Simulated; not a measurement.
A calculation on cubic perovskite RbZnF₃ returned lattice constant a 4.135 Å, bulk modulus 76.0 GPa, cohesive energy 3.53 eV/atom.

For reference: lattice constant a 4.122 Å (measured, temperature not stated, no zero-point or thermal correction; as tabulated in Moreira and Dias (2007), arXiv:cond-mat/0703451).

Which level of theory produced these numbers?
(A) PBE0
(B) LDA
(C) PBE
(D) PBEsol

A, PBE0

The others give: PBEsol 4.106 Å, 78.8 GPa, 3.84 eV/atom; PBE 4.188 Å, 67.9 GPa, 3.59 eV/atom; LDA 4.027 Å, 94.9 GPa, 4.34 eV/atom.

Unless a cell is named, each level is at its own relaxed cell (LDA 13.07, PBE 14.69, PBE0 14.14, PBEsol 13.84 Å³/atom).

Caveats: the relaxation could not lower the start's symmetry, so the cell can be a saddle point above a distorted one (PBEsol, PBE, LDA, PBE0). The program's density-functional and Hartree–Fock values are scalar-relativistic unless marked +SOC, with PAW data made under PBE.
